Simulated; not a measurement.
Base system: SnAu in the NiAs type structure (space group P6_3/mmc, No. 194; a = 4.333 Å, c = 5.556 Å).

The change: every Au is replaced by Ir; the structure is relaxed again.

Levels (PAW): PBEsol (420 eV, no spin-orbit coupling); PBEsol+SOC (420 eV, spin-orbit coupling included).

The geometry is relaxed with PBEsol.

```
Quantity           Value
---------------  -------
PBEsol pressure  0.0 GPa
```

With PBEsol+SOC at the same geometry, the pressure goes from zero to 0.2 GPa.

Single points use the geometry relaxed with PBEsol. Differences between runs with and without spin-orbit coupling are approximate. Whether these cells are dynamically stable was not tested. The runs without spin-orbit coupling are not spin-polarised.
